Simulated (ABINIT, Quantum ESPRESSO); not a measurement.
An ABINIT input for a self-consistent single point of SrTe (P1, 2 atoms in the cell) (DFT, PBEsol, plane waves, norm-conserving pseudopotentials (PseudoDojo nc-sr-04 PBEsol standard)):

```
# SrTe, PseudoDojo nc-sr-04 PBEsol standard
pp_dirpath "./"
pseudos "Sr.upf, Te.upf"
acell 3*1.0 Angstrom
rprim
         4.0061620000    0.0000000000    0.0000000000
         0.0000000000    4.0061620000    0.0000000000
         0.0000000000    0.0000000000    4.0061620000
natom 2
ntypat 2
znucl 38 52
typat 1 2
xcart
         0.0538628481    3.9943438221    0.0513069167
         1.9492181519    2.0148991779    1.9517740833
      Angstrom
ecut 1116 eV
ixc -116133
occopt 3
tsmear 0.05 eV
nband 18
kptopt 1
ngkpt 6 6 6
nshiftk 1
shiftk 0 0 0
nstep 60
toldfe 1.0e-09
prtwf 0
prtden 0
prtvol 1
enunit 1
```

Give the Quantum ESPRESSO input for the same structure, mesh, smearing and functional.

This is the input that was run; spellings and numerical settings could be chosen otherwise.

```fortran
&control
 calculation = 'scf'
 prefix = 'run'
 outdir = './tmp/'
 pseudo_dir = './'
 tprnfor = .true.
 tstress = .true.
/
&system
 ibrav = 0
 nat = 2
 ntyp = 2
 ecutwfc = 40
 ecutrho = 200
 occupations = 'smearing'
 smearing = 'fermi-dirac'
 degauss = 0.0036749
/
&electrons
 conv_thr = 1.0d-9
 mixing_beta = 0.3
/
ATOMIC_SPECIES
Sr    87.6200  sr_pbesol_v1.uspp.F.UPF
Te   127.6000  te_pbesol_v1.uspp.F.UPF
ATOMIC_POSITIONS crystal
Sr    0.01344500   -0.00295000    0.01280700
Te    0.48655500    0.50295000    0.48719300
K_POINTS automatic
6 6 6  0 0 0
CELL_PARAMETERS angstrom
   4.00616200     0.00000000     0.00000000
   0.00000000     4.00616200     0.00000000
   0.00000000     0.00000000     4.00616200
```

Basis settings and potentials, where a program has them, do not carry over. This input uses DFT, PBEsol, plane waves, GBRV 1.5 ultrasoft (PBESOL) pseudopotentials.

The starting cell comes from a database of computed structures (which also holds hypothetical and non-ambient phases and stackings), without a prior relaxation at this level. Its atoms were displaced at random from the sites of space group no. 221. For this run, on top of that: lattice scaled by 0.98.
